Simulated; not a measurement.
# A computed series for Ca: response to strain

Start from Ca in the fcc (Cu type) structure (space group Fm-3m, No. 225; a = 5.456 Å; relaxed with 0.1 eV smearing).

Strains are applied to the cell and any free atomic positions relax.

All numbers come from PBEsol, PAW, 420 eV (spin-orbit coupling left out).

Notes on the quantities. energy relative to the base: free energy F.

```json
[
 {"change": "base", "energy relative to the base": "0 meV/atom", "pressure": "0.0 GPa", "shortest interatomic distance": "3.858 Å"},
 {"change": "isotropic strain −3.00 %", "energy relative to the base": "+20 meV/atom", "pressure": "1.9 GPa", "shortest interatomic distance": "3.742 Å"},
 {"change": "isotropic strain −2.00 %", "energy relative to the base": "+8.7 meV/atom", "pressure": "1.2 GPa", "shortest interatomic distance": "3.781 Å"},
 {"change": "isotropic strain −1.00 %", "energy relative to the base": "+2.2 meV/atom", "pressure": "0.6 GPa", "shortest interatomic distance": "3.819 Å"},
 {"change": "isotropic strain +0.50 %", "energy relative to the base": "+0.5 meV/atom", "pressure": "-0.3 GPa", "shortest interatomic distance": "3.877 Å"},
 {"change": "isotropic strain +1.00 %", "energy relative to the base": "+2.0 meV/atom", "pressure": "(withheld)", "shortest interatomic distance": "3.896 Å"},
 {"change": "isotropic strain +1.50 %", "energy relative to the base": "+4.4 meV/atom", "pressure": "-0.7 GPa", "shortest interatomic distance": "3.916 Å"},
 {"change": "isotropic strain +2.00 %", "energy relative to the base": "+7.8 meV/atom", "pressure": "-1.0 GPa", "shortest interatomic distance": "3.935 Å"},
 {"change": "isotropic strain +2.50 %", "energy relative to the base": "(withheld)", "pressure": "-1.2 GPa", "shortest interatomic distance": "3.954 Å"},
 {"change": "isotropic strain +3.00 %", "energy relative to the base": "+17 meV/atom", "pressure": "-1.4 GPa", "shortest interatomic distance": "3.974 Å"}
]
```

Some entries are withheld; estimate them.


- isotropic strain +1.00 %, pressure: -0.5 GPa
- isotropic strain +2.50 %, energy relative to the base: +12 meV/atom

No phonon test of stability was made.
